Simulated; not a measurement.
# Response to strain in CoSi

Take CoSi (space group P2_13, No. 198; a = 4.4311 Å; non-magnetic) as the base. Axes: x, y, z lie along the cube axes.

Strains are applied to the cell and any free atomic positions relax.

Computed with PBE, spin-orbit coupling left out, earlier PAW set.

Candidates:
(a) strain tensor (xx, yy, zz, yz, xz, xy) = (−2.85, +1.05, +1.02, +0.80, −1.48, −0.97) %
(b) uniaxial strain ε_zz = −0.58 %
(c) tensor shear ε_yz = −2.32 %
(d) uniaxial strain ε_xx = −5.35 %

Notes on the quantities. energy relative to the base: free energy F.

Task: Order them by energy relative to the base, lowest first.

Result: (b) uniaxial strain ε_zz = −0.58 % (+0.4 meV/atom), (c) tensor shear ε_yz = −2.32 % (+8.8 meV/atom), (a) strain tensor (xx, yy, zz, yz, xz, xy) = (−2.85, +1.05, +1.02, +0.80, −1.48, −0.97) % (+15 meV/atom), (d) uniaxial strain ε_xx = −5.35 % (+43 meV/atom)

Stability against distortions was not tested. Starting moments died away, wholly or in part, for the base; another magnetic solution may exist. The final runs are not spin-polarised.
